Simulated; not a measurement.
Start of a relaxation of Hf-slab on WSe2 (a run towards one local minimum of the spacing) (WSe2 trigonal-prismatic (1H); facing Hf atop Se, held by symmetry; layers strained to one cell):

```xyz
7
Lattice="3.2855 0.0000 0.0000 -1.6427 2.8453 0.0000 0.0000 0.0000 31.7600" Properties=species:S:1:pos:R:3 pbc="T T T"
Se     1.6427     0.9484     9.0000
W      0.0000     1.8969    10.6800
Se     1.6427     0.9484    12.3600
Hf     1.6427     0.9484    15.2600
Hf     0.0000     0.0000    17.7600
Hf     1.6427     0.9484    20.2600
Hf     0.0000     0.0000    22.7600
```

Method: PBE (plane waves to 420 eV, PAW). Spin–orbit coupling is left out. Its k-point mesh 15×15×1, Fermi–Dirac width 0.05 eV. A dipole correction is on.

Without a dispersion term the force test is met over a range of spacings. Held fixed: the whole cell; x and y of atoms 6, 7 are held; free forces relaxed under 0.012 eV/Å.

Question: What does it relax into, and how much energy is released?

Answer: The energy falls by 0.127 eV, and the end has space group P3m1, which the start had and the run cannot lower; the largest move of an atom within the cell is 0.145 Å (Hf7).

```xyz
7
Lattice="3.2855 0.0000 0.0000 -1.6427 2.8453 0.0000 0.0000 0.0000 31.7600" Properties=species:S:1:pos:R:3 pbc="T T T"
Se     1.6427     0.9484     9.0367
W      0.0000     1.8969    10.7256
Se     1.6427     0.9484    12.4487
Hf     1.6427     0.9484    15.2914
Hf     0.0000     0.0000    17.6740
Hf     1.6427     0.9484    20.2890
Hf     0.0000     0.0000    22.6146
```
